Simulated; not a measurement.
Functionals compared on the (000-1) surface of wurtzite AlN, N-terminated, 2x2 with 2 H on 4 top atoms (bottom of the slab: 3 H on 4 bottom sites), in the program (plane waves, PAW). The structure was relaxed with PBE; the other rows are single points on it. Cutoff 420 eV (500 eV for r2SCAN).

Model: 45-atom slab, 13.3 Å thick at the start with caps and adatoms (thin: gaps and levels are the slab's own), 4x4x1 mesh, Fermi-Dirac 0.025 eV, dipole correction, 8 atoms held, the rest relaxed; held to the start's symmetry, so lower structures may exist; spin-polarised, ending with about 1.0 μB a cell, a value that depends on the mesh; orders that need a larger cell were not tried, no spin-orbit, no U. The slab shows no gap on its mesh. It is one candidate, not shown to be the stable structure of the face. These notes are the PBE run's. r2SCAN: The program's check for a lower electronic state was not made.

```
functional  work function of the top face (eV)          rough cost of the single point
----------  ----------------------------------  --------------------------------------
PBE                                       4.69                                       –
r2SCAN                                     [?]  about 40 core-minutes (a rough figure)
```

Q: Fill in the missing entries.

A: 
- r2SCAN, work function of the top face (eV): 4.71

The program is a quantum-chemistry and plane-wave code.
